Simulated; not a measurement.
Here is the system:

```
AlSb
1.0
    0.05033     3.12672     3.12672
    3.12672     0.05033     3.12672
    3.12672     3.12672     0.05033
Al Sb
1 1
Direct
  0.99892   0.99892   0.99892
  0.75108   0.75108   0.75108
```

The numbers are results of r2SCAN with spin-orbit coupling, rigid bands (plane waves, PAW), not measurements. Condition of this run: uniaxial stress along [111] of -2 GPa (compression positive) (the target of the relaxation). Cell: cell and atoms relaxed with r2SCAN, then loaded as said.

Predict the hole conductivity mass (n e² τ/σ) at 300 K from the diagonal element of σ along a cube axis (x, y and z are alike), and say whether holes are heavier or lighter along [111].

0.30 mₑ along a cube axis; heavier along the stress axis [111] and lighter across it.

Predict the same for the electrons.

0.35 mₑ along a cube axis; lighter along [111] and heavier across it.

And the band gap?

1.22 eV at this level; semilocal functionals usually fall short of the measured gap.

Rigid bands, one relaxation time for all states, no polarons.
